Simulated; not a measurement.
# How a calculation on ZnInGaO4 (R3m, 7 atoms in the cell) responds to its settings

```
CELL_PARAMETERS angstrom
      1.64552     0.95004     8.67957
     -1.64552     0.95004     8.67957
      0.00000    -1.90009     8.67957
ATOMIC_POSITIONS crystal
  In 0.00000 0.00000 0.00000
  Ga 0.78290 0.78290 0.78290
  Zn 0.21710 0.21710 0.21710
  O  0.87180 0.87180 0.87180
  O  0.12820 0.12820 0.12820
  O  0.70720 0.70720 0.70720
  O  0.29280 0.29280 0.29280
```

Base run A: PBE, self-consistent single point.

Its settings: kpoints.mp_grid.grid = 8 8 8; hamiltonian.xc = pbe; hamiltonian.pseudopotentials = {kind: paw} (the program's default PAW files); scf.occupations.method = gaussian; scf.occupations.width = 0.136 eV.

The starting cell was generated: these elements placed on a structure prototype, without a prior relaxation; it need not be a known phase or ordering of this composition. Its lattice was rescaled by a random factor within 2.5 % of one. In the base run, with a pressure of about 9 GPa the cell is away from its equilibrium volume at this level. In the base run, forces exceed 1 eV/Å. The program's pressure includes its estimate of the finite-basis (Pulay) stress. The run gives no clean gap (levels at the Fermi energy touch, overlap or are partly filled at this smearing), which alone does not show that the compound is a metal.

Run A gave: pressure (GPa) 8.53; largest force (eV/Å) 2.016.

Runs:
- B: magnetization.noncollinear: default → true; magnetization.spin_orbit: default → true [PBE with spin-orbit coupling]
- C: hamiltonian.pseudopotentials: {kind: paw} (the program's default PAW files) → {kind: paw_fr}; magnetization.noncollinear: default → true; magnetization.spin_orbit: default → false
- D: hamiltonian.xc: pbe → lda; magnetization.noncollinear: default → true; magnetization.spin_orbit: default → true [LDA (PW92) with spin-orbit coupling, on PAW files made with PBE]

Problem. What does run D change against A?

Solution. The pressure goes from 8.53 to -3.82 GPa and the largest force goes from 2.016 to 1.883 eV/Å.

```json
[
 {"run": "A", "pressure (GPa)": "8.53", "largest force (eV/Å)": "2.016"},
 {"run": "B", "pressure (GPa)": "8.50", "largest force (eV/Å)": "2.013"},
 {"run": "C", "pressure (GPa)": "8.53", "largest force (eV/Å)": "2.016"},
 {"run": "D", "pressure (GPa)": "-3.82", "largest force (eV/Å)": "1.883"}
]
```

Keys are those of the program.
